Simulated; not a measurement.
# PbTiO3: pressure series

Base system: PbTiO3 in the cubic perovskite structure (space group Pm-3m, No. 221).

```
PbTiO3
1.0
    3.91951     0.00000     0.00000
    0.00000     3.91951     0.00000
    0.00000     0.00000     3.91951
Pb Ti O
1 1 3
Direct
  0.00000   0.00000   0.00000
  0.50000   0.50000   0.50000
  0.00000   0.50000   0.50000
  0.50000   0.50000   0.00000
  0.50000   0.00000   0.50000
```

Cell and atoms are relaxed at each pressure.

Computed with PBEsol, no spin-orbit coupling, earlier PAW set.

```
pressure (GPa)  volume per atom (Å³/atom)
--------------  -------------------------
-1                                 12.107
0                                  12.043
0.9                                     ?
2.1                                11.914
4.5                                11.776
9                                  11.538
15                                 11.256
22.5                               10.947
30                                 10.677
```

Fit the third-order Birch–Murnaghan form P(V) = (3B₀/2)[(V₀/V)^(7/3) − (V₀/V)^(5/3)]·[1 + (3/4)(B₀′ − 4)((V₀/V)^(2/3) − 1)] (squares taken in P) to the rows shown and predict the withheld row.

Least squares on the printed values gives V₀ = 12.043 Å³/atom, B₀ = 191 GPa, B₀′ = 4.4; this predicts 11.987 Å³/atom, and the run gives 11.988 Å³/atom, in agreement.

Load acts through the strain it causes; cell and atoms are relaxed under it. Stability against distortions was not tested. No other phases were tried under pressure. The final runs are not spin-polarised. Many cubic perovskites are stable only at high temperature; tilts and polar distortions were not tested. This is not the structure that PbTiO3 has at room temperature and ambient pressure.
